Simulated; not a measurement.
The reference is Al in the fcc (Cu type) structure (space group Fm-3m, No. 225; a = 3.992 Å). Axes: x, y, z lie along the cube axes.

Method: r2SCAN, PAW, 500 eV (no SOC).

Before the change:

```
Property                        Result
-----------------------------  -------
Pressure                       0.0 GPa
Shortest interatomic distance  2.823 Å
```

Perturbation: the cell is stretched by 0.64 % along y with no lateral relaxation; the atoms relax in the strained cell.

Predict the new pressure.

The pressure (mean of the normal stresses, compression positive) goes from zero to -0.6 GPa.

Predict the new energy relative to the base.

The energy stays essentially unchanged.

What happens to the shortest interatomic distance?

The shortest interatomic distance is still 2.823 Å.

Without a gap, meshes like the base's 20×20×20 leave anisotropic stresses uncertain by several tenths of a GPa, and small strain energies with them. Whether these cells are dynamically stable was not tested.
